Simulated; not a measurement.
Base system: PbS in the rock salt structure (space group Fm-3m, No. 225; a = 5.9747 Å). Axes: x, y, z lie along the cube axes.

Computed with r2SCAN (PAW; 500 eV plane waves; no SOC).

For the base:

Pressure: -0.01 GPa
Valley order: L along ⟨111⟩ 0.69 eV; a point along ⟨110⟩, about 0.6 Å⁻¹ from Γ 1.58 eV

Now apply this change: uniaxial strain ε_zz = −1.00 %, all other strain components held at zero, atoms relaxed at fixed cell.

Task: Estimate the effect on the pressure and valley order.

Result: The pressure (mean of the normal stresses, compression positive) increases by 0.61 GPa (-0.01 GPa → 0.60 GPa); the valley order (the lowest conduction-band minima on the path, energy above the VBM, named in the base's zone) goes from L along ⟨111⟩ 0.69 eV; a point along ⟨110⟩, about 0.6 Å⁻¹ from Γ 1.58 eV to L along [1-11] 0.65 eV; a point along [1-10], about 0.7 Å⁻¹ from Γ 1.55 eV.

With Pb present, leaving out spin-orbit coupling can change the band edges. The levels and masses belong to the bands next to the band gap. Stability against distortions was not tested.
